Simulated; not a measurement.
A structure of (MgO)6/(TiC)6 rock salt (001) superlattice on MgO off equilibrium:

```yaml
crystal:
  lattice:
    - [3.00776, 0.00000, 0.00000]
    - [0.00000, 3.00776, 0.00000]
    - [0.00000, 0.00000, 25.98104]
  atoms:
    - { symbol: Mg, position: [0.00000, 0.00000, 0.00000] }
    - { symbol: O, position: [0.50000, 0.50000, 0.00000] }
    - { symbol: Mg, position: [0.50000, 0.50000, 0.08186] }
    - { symbol: O, position: [0.00000, 0.00000, 0.08186] }
    - { symbol: Mg, position: [0.00000, 0.00000, 0.16372] }
    - { symbol: O, position: [0.50000, 0.50000, 0.16372] }
    - { symbol: Mg, position: [0.50000, 0.50000, 0.24558] }
    - { symbol: O, position: [0.00000, 0.00000, 0.24558] }
    - { symbol: Mg, position: [0.00000, 0.00000, 0.32744] }
    - { symbol: O, position: [0.50000, 0.50000, 0.32744] }
    - { symbol: Mg, position: [0.50000, 0.50000, 0.40930] }
    - { symbol: O, position: [0.00000, 0.00000, 0.40930] }
    - { symbol: Ti, position: [0.00000, 0.00000, 0.49263] }
    - { symbol: C, position: [0.50000, 0.50000, 0.49263] }
    - { symbol: Ti, position: [0.50000, 0.50000, 0.57744] }
    - { symbol: C, position: [0.00000, 0.00000, 0.57744] }
    - { symbol: Ti, position: [0.00000, 0.00000, 0.66225] }
    - { symbol: C, position: [0.50000, 0.50000, 0.66225] }
    - { symbol: Ti, position: [0.50000, 0.50000, 0.74705] }
    - { symbol: C, position: [0.00000, 0.00000, 0.74705] }
    - { symbol: Ti, position: [0.00000, 0.00000, 0.83186] }
    - { symbol: C, position: [0.50000, 0.50000, 0.83186] }
    - { symbol: Ti, position: [0.50000, 0.50000, 0.91667] }
    - { symbol: C, position: [0.00000, 0.00000, 0.91667] }
```

All values below come from PBE (plane waves to 420 eV, PAW). Scalar-relativistic, without spin–orbit coupling; the runs are not spin-polarised. Its k-point mesh 12×12×2, Fermi–Dirac width 0.05 eV.

Question: What forces act on the atoms (eV/Å, in the order given), and what is the pressure?

Answer: 
```tsv
atom	Fx	Fy	Fz
Mg1	0.000	0.000	0.325
O2	0.000	0.000	0.582
Mg3	0.000	0.000	0.000
O4	0.000	0.000	0.019
Mg5	0.000	0.000	0.000
O6	0.000	0.000	0.000
Mg7	0.000	0.000	0.000
O8	0.000	0.000	0.000
Mg9	0.000	0.000	0.000
O10	0.000	0.000	-0.019
Mg11	0.000	0.000	-0.325
O12	0.000	0.000	-0.582
Ti13	0.000	0.000	0.793
C14	0.000	0.000	0.325
Ti15	0.000	0.000	0.183
C16	0.000	0.000	-0.186
Ti17	0.000	0.000	0.037
C18	0.000	0.000	-0.044
Ti19	0.000	0.000	-0.037
C20	0.000	0.000	0.044
Ti21	0.000	0.000	-0.183
C22	0.000	0.000	0.186
Ti23	0.000	0.000	-0.793
C24	0.000	0.000	-0.325
```

Pressure: 3.75 GPa.
